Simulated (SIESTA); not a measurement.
Short convergence ladders for a (001) slab of HfBrN (cut from a parent of space group no. 59; 6 atoms in the cell)

```
CELL_PARAMETERS angstrom
      3.57603     0.00000     0.00000
      0.00000     4.12455     0.00000
      0.00000     0.00000    19.88690
ATOMIC_POSITIONS crystal
  Hf 0.50000 0.00000 0.54324
  Hf 0.00000 0.50000 0.45676
  Br 0.50000 0.50000 0.35199
  Br 0.00000 0.00000 0.64801
  N  0.50000 0.50000 0.51533
  N  0.00000 0.00000 0.48468
```

Base method: GGA PBEsol, numerical atomic orbitals TZP, PseudoDojo PBEsol standard norm-conserving potentials (rewritten from UPF to PSML) run with SIESTA 5.4.2.

Base settings: XC.functional = GGA; XC.authors = PBEsol; potentials = PseudoDojo PBEsol standard; PAO.BasisSize = TZP; PAO.EnergyShift = 0.01 Ry; MeshCutoff = 400 Ry; kgrid.MonkhorstPack = 3 3 1; OccupationFunction = FD; ElectronicTemperature = 116.05 K; MaxSCFIterations = 150.

Core times come from one kind of shared machine, to one figure; runs under 30 s give none.

**The vacuum**

The mesh stays at the base's, so the ladder's end is converged at best in this setting alone.

Only quantities that move along the ladder and can be compared are tabulated; forces are left out, as grid noise moves with the cell; the gap is left out on so coarse a mesh.

```tsv
vacuum between outermost atoms (Å)	free energy less the last step's (meV/atom)	core time / last (rough)
3.0	-44.58	0.7
5.0	0.03	0.8
7.0	0.03	0.8
10.0	0.01	0.7
14.0	0.00	0.8
30.0	0.00	1
```

Smallest vacuum between outermost atoms (Å) that holds the free energy within 5 meV/atom of the last step, with all finer ones: 5.0; the step before is off by 45 meV/atom.

**The k-point mesh**

Only quantities that move along the ladder and can be compared are tabulated.

```tsv
kgrid.MonkhorstPack	free energy less the last step's (meV/atom)	largest difference of a force vector from the last step's (eV/Å)	gap on the mesh (eV)	core time / last (rough)
2 2 1	68.13	0.443	1.892	0.6
3 3 1	10.72	0.164	1.906	0.6
4 3 1	-2.08	0.168	1.913	0.6
5 4 1	2.09	0.032	1.897	0.6
17 15 1	0.00	0.000	1.903	1
```

Coarsest kgrid.MonkhorstPack that holds the forces within 0.02 eV/Å: not settled: the last two steps still differ by 0.032 eV/Å, over half the tolerance, so the ladder does not show it.

Coarsest kgrid.MonkhorstPack that holds the free energy within 5 meV/atom of the last step, with all finer ones: 4 3 1; the step before is off by 11 meV/atom.

The gap on the mesh jumps up and down from mesh to mesh; it is no smooth measure of convergence.

On the base run: the starting cell comes from a database of computed structures (which also holds hypothetical and non-ambient phases and stackings), without a prior relaxation at this level. The slab is cut from that crystal, and its faces are unrelaxed. Its lattice was rescaled by up to half a per cent. Spin-orbit coupling is off. Spin polarisation is off, though cut faces can carry moments; a gap of a slab can lie between surface states. Values carry the incompleteness of an atom-centred basis.
